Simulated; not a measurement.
# bcc Eu, bulk modulus

Reference value: 10.9 ± 0.6 GPa (measured, room temperature, no zero-point or thermal correction, sources range from 10.9 to 11.7; as tabulated in arXiv:1012.3782).

```
level (code)     value (GPa)  cell (Å³/atom)  difference (%)
---------------  -----------  --------------  --------------
LDA            19.3           34.62             +77
PBE            13.7           42.20             +26
PBEsol         15.8           38.00             +45
r²SCAN         14.1           44.07             +29
HSE06          11.9           50.76            +9.2
```

The best agreement in this table is that of HSE06 (+9.2 %). LDA (+77 %) misses by most. All 5 levels lie above the reference. The two stiffest levels, LDA and PBEsol, also have the smallest cells. The spread between measured sources is far too small to explain their misses.

The measured value isn't corrected to a static lattice, so vibrations enter the comparison. A static lattice is as a rule stiffer than a warm one, by over a tenth in soft solids. Spin-polarised runs: LDA (parallel moments), PBE (parallel moments), PBEsol (parallel moments), r²SCAN (parallel moments), HSE06 (parallel moments). LDA, PBE, PBEsol, r²SCAN: the 4f shell is treated without U or exact exchange, so its levels and filling can be wrong. HSE06: the state of the 4f shell is in doubt. Each level is taken at its own relaxed cell. Cutoffs and k meshes differ between the levels. The program's density-functional and Hartree–Fock values are scalar-relativistic unless marked +SOC, with PAW data made under PBE.

Differences are worked out from the printed values.

The program is an electronic-structure code.
